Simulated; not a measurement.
Take KTaO3 in the cubic perovskite structure (space group Pm-3m, No. 221) as the base.

```
CELL_PARAMETERS angstrom
      3.95200     0.00000     0.00000
      0.00000     3.95200     0.00000
      0.00000     0.00000     3.95200
ATOMIC_POSITIONS crystal
  K  0.00000 0.00000 0.00000
  Ta 0.50000 0.50000 0.50000
  O  0.50000 0.00000 0.50000
  O  0.00000 0.50000 0.50000
  O  0.50000 0.50000 0.00000
```

Cartesian axes are those of the cell as printed.

Calculations: plane-wave PAW DFT at the LDA level (unnamed code 420 eV), spin-orbit coupling left out.

Base values:

The band gap is 2.13 eV. The smallest direct gap is 2.73 eV.

It is then changed as follows: biaxial strain +2.00 %, plane normal [111], relaxed out of plane (Cartesian); in-plane vectors clamped, the third vector free. Symmetry (R-3m) holds the atoms on their centrosymmetric sites, so no polar distortion can form.

**Question.** Predict the new band gap, hole mass, electron mass and smallest direct gap.

**Answer.** The band gap decreases by 0.16 eV to 1.97 eV; the hole mass amounts to 2.2 mₑ out of plane, 1.2 mₑ in plane (at R); the electron mass comes out as 0.46 mₑ out of plane, 0.35 mₑ in plane (at Γ); the smallest direct gap decreases by 0.215 eV to 2.51 eV.

With Ta present, leaving out spin-orbit coupling can change the band edges. Masses are band curvatures over ±0.01 Å⁻¹ around the edge. No phonon test of stability was made.
